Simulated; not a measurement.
```
Cu4BN
1.0
    2.50882     0.00000     0.00000
   -1.25441     2.17270     0.00000
    0.00000     0.00000    27.28300
B N Cu
1 1 4
Direct
  0.33333   0.66667   0.32000
  0.66667   0.33333   0.31966
  0.33333   0.66667   0.43854
  0.00000   0.00000   0.51480
  0.66667   0.33333   0.59043
  0.33333   0.66667   0.66694
```

Computed with PBE+D3(BJ) (plane waves to 420 eV, PAW). No spin–orbit coupling. Its k-point mesh 21×21×1, Fermi–Dirac width 0.05 eV. A dipole correction is on.

Name the layers and their stacking, and give its binding and band alignment.

Cu-slab (1×1) on hBN (1×1), started at antiparallel, shifted by (1/3,2/3) (the planes next to the gap being B/N below and Cu above; facing Cu atop B, held by symmetry; layers strained to one cell); the local minimum reached from a spacing of 2.1 Å, and a start from farther out ends in the same one.
- step of the vacuum level across the stack (top less bottom) = +0.78 eV
- in-plane strain of Cu-slab against the same thin slab relaxed alone = +0.8 %
- interaction energy of the frozen layers = -30.3 meV/Å²
- end of the far start of the same cell = spacing 3.24 Å, energy 0.0 meV/Å² against this one
- interaction energy without the D3 term at this geometry = +5.8 meV/Å²
- work functions of the lower and upper faces = 4.11 and 4.89 eV
- electron and hole barriers of hBN, by shifting the isolated sheet's edges rigidly with the potential inside it = 2.87 and 1.81 eV
- work function of the free Cu-slab face = 4.88 eV
- electron barrier by the Schottky–Mott rule, from the layers frozen as in the stack = 3.77 eV
